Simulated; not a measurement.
Al2O3 (R-3c), PBEsol, rigid bands: N_c = 6.27e18 cm⁻³ at 300 K and an electron conductivity mass of 0.380 mₑ along y (a = (2.39, 1.38, 4.34) Å; b = (-2.39, 1.38, 4.34) Å; c = (0.00, -2.76, 4.34) Å).

Task: For 1e16 electrons per cm³ at 300 K, place the Fermi level, estimate the Seebeck coefficient of a parabolic band with constant τ, and give mobility and conductivity for τ = 5 fs.

Result: The level lies k_BT ln(N_c/n) = 0.167 eV below the conduction-band minimum. S ≈ −(k_B/e)[ln(N_c/n) + 5/2] = -770 μV/K, against -766 μV/K from the full bands (mean over directions). μ = eτ/m = 23.1 cm²/(V·s) and σ = neμ = 0.0371 S/cm. τ is assumed, not computed.

Band transport and this doping are assumed; polarons and phonon drag are left out. Spin-orbit coupling is left out.
